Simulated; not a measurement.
# Y under a change: uniaxial strain ε_xx = −1.00 %

Take Y in the hcp (Mg type) structure (space group P6_3/mmc, No. 194; a = 3.652 Å, c = 5.703 Å; relaxed with 0.1 eV smearing) as the base. Axes: x lies along a and z along c of the hexagonal cell.

Perturbation: uniaxial strain ε_xx = −1.00 %, all other strain components held at zero; the atoms relax in the strained cell.

Method: PBE, PAW, cutoff 420 eV, spin-orbit coupling left out. k-mesh 18×18×10 (Γ-centred); smearing 0.1 eV (Fermi–Dirac).

- Volume per atom = 32.61 Å³ (base 32.94 Å³)
- Space group = Cmcm (No. 63) (base P6_3/mmc (No. 194))
- Shortest interatomic distance = 3.538 Å (base 3.546 Å)
- Energy relative to the base (free energy F) = +0.8 meV/atom
- Pressure (mean of the normal stresses, compression positive) = 0.4 GPa (base 0.0 GPa)
- Band gap = zero (base zero)
- Stress (xx, yy, zz, yz, xz, xy; compression positive) = (0.8, 0.3, 0.2, 0.0, 0.0, 0.0) GPa

Final structure:

```
Y
1.0
    3.61582     0.00000     0.00000
   -1.80791     3.16303     0.00000
    0.00000     0.00000     5.70294
Y
2
Cartesian
  1.80791   1.04721   4.27720
  0.00000   2.11582   1.42573
```

Cost of the whole job for the changed cell (relaxation, final SCF and bands): very roughly 25 core-seconds.

Stability against distortions was not tested. All final runs are without spin polarisation.
